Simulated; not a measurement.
The starting structures come from a database of crystals and need not be the phases stable at ambient conditions.

Given:

```
CELL_PARAMETERS angstrom
      4.01132     0.00000     0.00000
     -2.00566     3.47391     0.00000
      2.00566     1.15797     6.54588
ATOMIC_POSITIONS crystal
  Al 0.00048 0.00024 0.99928
  Ga 0.99973 0.49986 0.50041
  As 0.75031 0.87516 0.37453
  As 0.74945 0.37472 0.87583
```

Space group of this cell: R3m. The cell is taken as given.

Method: r2SCAN (plane waves, PAW).

The current runs along the normal of the first two printed vectors; no spin-orbit coupling. Scaled by the factor s: both lengths across the current (ions clamped). Meshes 10×10×10 and 12×12 across the current in all rows.

| s | mean pressure (GPa) | slowest mid-gap decay constant κ (1/Å) |
|---|---|---|
| 0.98 | 3.4 | 0.100 |
| 1.00 | 0.1 | 0.087 |
| 1.02 | -2.6 | ? |

**Question.** Take the slope of the slowest mid-gap decay constant κ against ln s from the two given rows, extrapolate to s = 1.02, and say what the run there gives.

**Answer.** Slope = (0.100 − 0.087) / ln 0.98 = -0.643 1/Å. The line gives 0.087 + (-0.643) × ln 1.02 = 0.074 1/Å. The run gives 0.071 1/Å, 0.003 1/Å under the line, 26 % of the predicted step.
